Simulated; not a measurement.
**What tensor shear ε_xy = +1.43 % does to CdSe**

The reference is CdSe in the zinc blende structure (space group F-43m, No. 216; a = 6.1964 Å). Axes: x, y, z lie along the cube axes.

One thing is altered: a pure shear with ε_xy = ε_yx = 0.0143; the atoms relax in the strained cell.

All numbers come from PBE (PAW; 420 eV plane waves; no spin-orbit coupling). Settings: 9×9×9 k-points, 0.05 eV Fermi–Dirac smearing.

The space group changes from F-43m (No. 216) to Imm2 (No. 44) and the energy goes up by 1.7 meV/atom. The pressure (mean of the normal stresses, compression positive) remains -0.1 kbar and the band gap shrinks by 0.06 eV, from 0.49 eV to 0.43 eV. The gap character remains direct at Γ and the valence-band top at Γ (three highest levels, from the VBM) changes from 0.00, 0.00, 0.00 eV to 0.00, -0.07, -0.12 eV. The largest internal atomic displacement comes out as 0.017 Å and the stress (xx, yy, zz, yz, xz, xy; compression positive) is (-0.01, -0.01, -0.02, 0.00, 0.00, -0.62) GPa.

Whether these cells are dynamically stable was not tested. Labels are those of the standard path for the cell's own space group.
